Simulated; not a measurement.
**wurtzite CdSe (P6_3mc) under uniaxial stress along c**

Cell and atoms are relaxed with PBEsol to each stress (compression positive); bands and masses by PBE with spin-orbit coupling, rigid bands (plane waves, PAW). Strains are changes of length against the unloaded cell.

```
CdSe
1.0
    4.30156     0.00000     0.00000
   -2.15078     3.72526     0.00000
    0.00000     0.00000     7.02198
Cd Se
2 2
Direct
  0.33333   0.66667   0.99967
  0.66667   0.33333   0.49967
  0.33333   0.66667   0.37533
  0.66667   0.33333   0.87533
```

```json
[
 {"stress (GPa)": "-2.80", "strain c (%)": "4.56", "strain basal x (%)": "-1.38", "gap (eV)": "0.367", "mₑ* c": "-", "mₑ* basal x": "-", "mₕ* c": "1.71", "mₕ* basal x": "0.39"},
 {"stress (GPa)": "-1.40", "strain c (%)": "2.33", "strain basal x (%)": "-0.72", "gap (eV)": "0.466", "mₑ* c": "0.072", "mₑ* basal x": "0.074", "mₕ* c": "1.57", "mₕ* basal x": "0.52"},
 {"stress (GPa)": "0", "strain c (%)": "0", "strain basal x (%)": "0", "gap (eV)": "0.548", "mₑ* c": "0.072", "mₑ* basal x": "0.077", "mₕ* c": "1.15", "mₕ* basal x": "0.88"},
 {"stress (GPa)": "1.40", "strain c (%)": "-2.53", "strain basal x (%)": "0.83", "gap (eV)": "0.569", "mₑ* c": "0.072", "mₑ* basal x": "0.079", "mₕ* c": "0.49", "mₕ* basal x": "1.20"},
 {"stress (GPa)": "2.80", "strain c (%)": "-5.49", "strain basal x (%)": "1.84", "gap (eV)": "0.552", "mₑ* c": "0.072", "mₑ* basal x": "0.081", "mₕ* c": "0.25", "mₕ* basal x": "1.16"}
]
```

c is the direction of the load; basal y strains as basal x. Masses are conductivity masses at 300 K in electron masses.

Question: From the two loads next to zero, find the Young modulus and the ratio of transverse to axial strain.

Answer: Between -1.40 and 1.40 GPa the strain along c changes by -4.86 % and that along basal x by 1.55 %. The modulus is 2.80/0.0486 = 58 GPa and the ratio of the strains 0.32 (PBEsol, atoms relaxed).

Question: How fast does the gap move on either side of zero load?

Answer: Under tension, (0.466 − 0.548) eV over -1.40 GPa = 59 meV/GPa, or about -3.5 eV per unit strain; under compression no single slope holds: the gap rises from 0.548 to 0.569 eV at 1.40 GPa, more slowly than it falls under tension, then drops back to 0.552 eV at 2.80 GPa. Gaps are resolved to about 0.01 eV, so both the rise and the drop are real at this level.

Question: Take the carrier density and the relaxation time as fixed, so that ρ ∝ m*. What gauge factor (Δρ/ρ)/ε follows for current along c at the loads next to zero?

Answer: holes at -1.40 GPa: (1.57/1.15 − 1)/0.0233 ≈ 16; holes at 1.40 GPa: (0.49/1.15 − 1)/-0.0253 ≈ 23. These are means over a finite load; the small-strain gauge factor differs, most where the load has already emptied the upper valleys or bands. Carriers and loads whose mass moves by under 12 % aren't resolved and aren't listed. The change of shape, which adds a term of order 1 to 2, and that of the scattering between valleys or bands are left out.

Masses are those of dilute carriers in rigid bands with one relaxation time, without polarons. Third decimals of gaps are kept for the arithmetic. Every relaxation keeps the wurtzite phase (space group P6_3mc under this load), so a transition, a distortion that breaks the symmetry or fracture can't show.
